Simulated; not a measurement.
Consider ZnCu₂SnS₄ (space group I-4, No. 82; a = 5.3175 Å, c = 10.6431 Å). Axes: x, y, z lie along a, b, c of the conventional cell.

All numbers come from LDA (PAW; 420 eV plane waves; scalar-relativistic without spin-orbit coupling).

Modification: the cell is compressed by 0.75 % along z with no lateral relaxation; the atoms relax in the strained cell.

Predict the stress tensor and what it implies for the stiffness.

Stress of the strained cell less that of the base (GPa, compression positive):
```
   0.57    0.00    0.00
   0.00    0.57    0.00
   0.00    0.00    0.88
```

Then −Δσ_ii/ε with ε = -0.0075 gives relaxed-ion elastic constants: C33 ≈ 117 GPa, C13 ≈ 77 GPa and C23 ≈ 77 GPa.

No phonon test of stability was made. All final runs are without spin polarisation.
